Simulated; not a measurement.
## Hf: response to strain

Start from Hf in the hcp (Mg type) structure (space group P6_3/mmc, No. 194; relaxed with 0.1 eV smearing).

```xyz
2
Lattice="3.2040 0.0000 0.0000 -1.6020 2.7747 0.0000 0.0000 0.0000 5.0726" Properties=species:S:1:pos:R:3 pbc="T T T"
Hf     0.0000     1.8498     3.8044
Hf     1.6020     0.9249     1.2681
```

Cartesian axes are those of the cell as printed.

Strains are applied to the cell and any free atomic positions relax; under biaxial strain the out-of-plane vector relaxes too; under stress the whole cell relaxes.

Computed with PBE, no spin-orbit coupling.

Notes on the quantities. pressure: mean of the normal stresses, compression positive.

| case | pressure | shortest interatomic distance | space group |
|---|---|---|---|
| base | 0.0 GPa | 5.932 bohr | P6_3/mmc (No. 194) |
| biaxial strain −2.42 %, plane normal [001], relaxed out of plane | 3.5 GPa | … | P6_3/mmc (No. 194) |
| biaxial strain −0.68 %, plane normal [001], relaxed out of plane | 0.9 GPa | 5.937 bohr | P6_3/mmc (No. 194) |
| biaxial strain +0.51 %, plane normal [001], relaxed out of plane | -0.7 GPa | 5.929 bohr | P6_3/mmc (No. 194) |
| biaxial strain +0.64 %, plane normal [001], relaxed out of plane | -0.9 GPa | 5.929 bohr | P6_3/mmc (No. 194) |
| biaxial strain +3.35 %, plane normal [001], relaxed out of plane | -4.0 GPa | 5.917 bohr | P6_3/mmc (No. 194) |
| uniaxial strain ε_yy = −2.44 % | 2.7 GPa | … | Cmcm (No. 63) |
| uniaxial strain ε_zz = +0.72 % | -0.8 GPa | 5.960 bohr | P6_3/mmc (No. 194) |
| tensor shear ε_xz = −3.81 % | 0.1 GPa | 5.757 bohr | C2/c (No. 15) |
| uniaxial stress, 5 GPa compression along x | – | 5.859 bohr | Cmcm (No. 63) |

### Question
What belongs in the blanks?

### Answer

- biaxial strain −2.42 %, plane normal [001], relaxed out of plane, shortest interatomic distance: 5.908 bohr
- uniaxial strain ε_yy = −2.44 %, shortest interatomic distance: 5.901 bohr

Beyond what the load breaks, stability against distortions was not tested. All final runs are without spin polarisation.
